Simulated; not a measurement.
Band offsets of CdTe less Sn at a (110) junction, both in the zinc blende type on the lattice of Sn, plain interfaces, from a 7/7 superlattice relaxed at PBE. Every level ran on that geometry; hybrids on coarser meshes.

Values marked by level come from PBE (plane waves to 420 eV, PAW); HSE06 (plane waves to 420 eV, PAW); HSE06 with spin-orbit coupling (plane waves to 420 eV, PAW). Geometries and values that name no level are of the first. Values not marked SOC have no spin–orbit coupling. Its k-point mesh 7×5×1, Fermi–Dirac width 0.01 eV. HSE06 ran on meshes of its own (4×3×4, 4×3×1); its edges and gaps are taken over the mesh and over extra points off it, mostly where PBE has its edges.

| level | valence offset (eV) | conduction offset (eV) | alignment |
|---|---|---|---|
| HSE06 | -1.05 | +0.27 | – |
| HSE06+SOC | -1.02 | – | – |

Question: Why is there no PBE row?

Answer: Sn in this structure (α-Sn) is a zero-gap semimetal in nature, and PBE goes further: its conduction band dips 0.23 eV below the valence top at another k-point. So band counts don't tell its edges and its line-up can't be trusted.
